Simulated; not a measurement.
# Short convergence ladders for MnO₂ (Cmm2, 6 atoms in the cell)

```
CELL_PARAMETERS angstrom
      4.37800     0.00000     0.00000
      0.00000     4.37800     0.00000
      0.00000     0.00000     2.85565
ATOMIC_POSITIONS crystal
  Mn 0.00000 0.00000 0.01751
  Mn 0.50000 0.50000 0.50000
  O  0.30500 0.30500 0.00000
  O  0.80500 0.19500 0.50000
  O  0.19500 0.80500 0.50000
  O  0.69500 0.69500 0.00000
```
Moments meant for the start (each program seeds them in its own way; μB, in the order of the atoms Mn Mn O O O O): 3.0 -3.0 0.0 0.0 0.0 0.0.

Base method: LDA (PW92), default PAW files made with PBE (plane waves).

Base settings: basis.ecutwfc = 420 eV; kpoints.mp_grid.grid = 5 5 8; hamiltonian.xc = lda; hamiltonian.pseudopotentials = {kind: paw} (the program's default PAW files); magnetization.spin_polarized = true; scf.occupations.method = fermi_dirac; scf.occupations.width = 0.01 eV.

The count of work is k-points × plane waves × bands × iterations; it is no time. 

**Shifted k-point meshes**

In this ladder: kpoints.mp_grid.shift = 0.5 0.5 0.5.

Only quantities that move along the ladder and can be compared are tabulated.

```csv
kpoints.mp_grid.grid,free energy less the last step's (meV/atom),pressure (GPa),largest difference of a force vector from the last step's (eV/Å),count of work / last
2 2 2,-9.65,-10.47,0.183,0.0026
2 2 3,-2.01,-11.50,0.079,0.0061
3 3 4,-0.43,-11.58,0.015,0.013
4 4 6,-2.45,-11.64,0.009,0.022
5 5 8,-0.21,-11.61,0.024,0.051
7 7 10,0.00,-11.62,0.006,0.12
8 8 12,0.16,-11.66,0.003,0.16
10 10 15,0.00,-11.70,0.003,0.32
15 15 22,0.00,-11.68,0.000,1.0
```

Coarsest kpoints.mp_grid.grid that holds the pressure within 1 GPa of the last step, with all finer ones: 2 2 3, at 0.0061 of the last step's count of work; the step before is off by 1.2 GPa.

Coarsest kpoints.mp_grid.grid that holds the forces within 0.02 eV/Å of the last step, with all finer ones: 7 7 10, at 0.12 of the last step's count of work; the step before is off by 0.024 eV/Å.

Coarsest kpoints.mp_grid.grid that holds the free energy within 1 meV/atom of the last step, with all finer ones: 5 5 8, at 0.051 of the last step's count of work; the step before is off by 2.4 meV/atom.

**The width of Fermi-Dirac smearing**

In this ladder: kpoints.mp_grid.grid = 8 8 13.

Narrow widths need finer meshes than wide ones, so the last steps can hold mesh noise.

Only quantities that move along the ladder and can be compared are tabulated; pressure and forces are left out.

The magnetic state is not the same in all runs (site moments differ, or a search went on to a lower state), so steps between rows are not convergence errors alone.

```csv
scf.occupations.width,free energy less the last step's (meV/atom),energy extrapolated to zero width less the last step's (meV/atom)
1 eV,-1031.49,-46.31
0.5 eV,-221.40,66.51
0.3 eV,-56.90,13.65
0.2 eV,-18.58,3.03
0.1 eV,0.00,0.00
```

Widest scf.occupations.width that holds the energy extrapolated to zero width within 2 meV/atom: not settled: the last two steps still differ by 3.0 meV/atom, over half the tolerance, so the ladder does not show it.

Widest scf.occupations.width that holds the free energy within 5 meV/atom: not settled: the last two steps still differ by 19 meV/atom, over half the tolerance, so the ladder does not show it.

**The width of cold smearing**

In this ladder: kpoints.mp_grid.grid = 8 8 13; scf.occupations.method = cold.

Narrow widths need finer meshes than wide ones, so the last steps can hold mesh noise.

Only quantities that move along the ladder and can be compared are tabulated; pressure and forces are left out.

```csv
scf.occupations.width,free energy less the last step's (meV/atom)
0.5 eV,3.45
0.3 eV,1.26
0.2 eV,0.52
0.1 eV,0.05
0.05 eV,0.00
```

Widest scf.occupations.width that holds the free energy within 1 meV/atom of the last step, with all finer ones: 0.2 eV; the step before is off by 1.3 meV/atom.

On the base run: the starting cell has typed, rounded lattice constants, without a prior relaxation at this level. Its lattice was rescaled by up to half a per cent. One atom was moved a little off its site on purpose. The magnetic order is the one reached from the typed start; others were not searched systematically. In the base run, with a pressure of about -12 GPa the cell is away from its equilibrium volume at this level. The program's pressure includes its estimate of the finite-basis (Pulay) stress.

Left out of this page: 3 runs of the series outside the window shown, repeating another row's setting, or not comparable; 1 run of the series unsound by tests on forces, stress, charge or solver warnings.

Keys are those of the program.
